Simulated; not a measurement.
Starting structure for H2 on the (100) surface of germanium (2x1 monohydride; a constructed slab, bottom: dihydride, held), one in a cell of 66 Å², started at the site 'bridge H-H (span 4.1 Å)'.

```xyz
46
Lattice="8.1459 0.0000 0.0000 0.0000 8.1459 0.0000 0.0000 0.0000 31.5000" Properties=species:S:1:pos:R:3 pbc="T T T"
Ge     2.0365     0.0000    10.5506
Ge     2.0365     4.0729    10.5506
Ge     6.1094     0.0000    10.5506
Ge     6.1094     4.0729    10.5506
Ge     2.0365     2.0365    11.9906
Ge     2.0365     6.1094    11.9906
Ge     6.1094     2.0365    11.9906
Ge     6.1094     6.1094    11.9906
Ge    -0.0190     2.0365    13.4171
Ge    -0.0190     6.1094    13.4171
Ge     4.0920     2.0365    13.4171
Ge     4.0920     6.1094    13.4171
Ge    -0.0367     0.0000    14.8481
Ge    -0.0367     4.0729    14.8481
Ge     4.1096     0.0000    14.8481
Ge     4.1096     4.0729    14.8481
Ge     2.0365     0.0000    16.1882
Ge     2.0365     4.0729    16.1882
Ge     6.1094     0.0000    16.3753
Ge     6.1094     4.0729    16.3753
Ge     2.0365     2.0365    17.5704
Ge     2.0365     6.1094    17.5704
Ge     6.1094     2.0365    17.8529
Ge     6.1094     6.1094    17.8529
Ge     0.1234     2.0365    19.1560
Ge     0.1234     6.1094    19.1560
Ge     3.9496     2.0365    19.1560
Ge     3.9496     6.1094    19.1560
Ge     0.7734     0.0000    20.4184
Ge     0.7734     4.0729    20.4184
Ge     3.2995     0.0000    20.4184
Ge     3.2995     4.0729    20.4184
H      3.2426     0.0000     9.5455
H      3.2426     4.0729     9.5455
H      0.8304     0.0000     9.5455
H      0.8304     4.0729     9.5455
H      7.3155     0.0000     9.5455
H      7.3155     4.0729     9.5455
H      4.9033     0.0000     9.5455
H      4.9033     4.0729     9.5455
H      0.2488     0.0000    21.8827
H      0.2488     4.0729    21.8827
H      3.8241     0.0000    21.8827
H      3.8241     4.0729    21.8827
H     -0.1312     2.0365    22.6627
H      0.6288     2.0365    22.6627
```

All values below come from PBE with D3(BJ) dispersion (plane waves to 420 eV, PAW).

Model: 46-atom slab, 12.3 Å thick at the start with caps and adatoms under the adsorbate (thin: gaps and levels are the slab's own), 3x3x1 mesh, Fermi-Dirac 0.01 eV, dipole correction, 24 atoms held, the rest relaxed; symmetry of the start imposed; no spin, no spin-orbit, no U. Held atoms (counted from 1): 1, 2, 3, 4, 5, 6, 7, 8, 9, 10, 11, 12, 13, 14, 15, 16, 33, 34, 35, 36, 37, 38, 39, 40.

Q: Which atoms move most when this structure relaxes, how far, and what energy is gained?

A: the energy falls by 0.21 eV. At the end no host atom lies within bonding distance. In D3-corrected PBE it is, or lies within 0.03 eV of, the lowest of the starts that converged. Moves over a fifth of the largest (Å, atoms counted from 1):

| atom | Δx | Δy | Δz |
|---|---|---|---|
| H46 | 0.24 | 0.00 | 1.33 |
| H45 | 0.25 | 0.00 | 1.26 |

Path of the relaxation:

```json
[
 {"step": "1", "E − E_final (eV)": "0.208", "largest force component (eV/Å)": "0.405"},
 {"step": "2", "E − E_final (eV)": "0.086", "largest force component (eV/Å)": "0.137"},
 {"step": "4", "E − E_final (eV)": "0.026", "largest force component (eV/Å)": "0.045"},
 {"step": "5", "E − E_final (eV)": "0.013", "largest force component (eV/Å)": "0.028"},
 {"step": "7", "E − E_final (eV)": "0.002", "largest force component (eV/Å)": "0.055"},
 {"step": "8", "E − E_final (eV)": "0.001", "largest force component (eV/Å)": "0.011"},
 {"step": "10", "E − E_final (eV)": "0.000", "largest force component (eV/Å)": "0.020"},
 {"step": "11", "E − E_final (eV)": "0.000", "largest force component (eV/Å)": "0.012"}
]
```
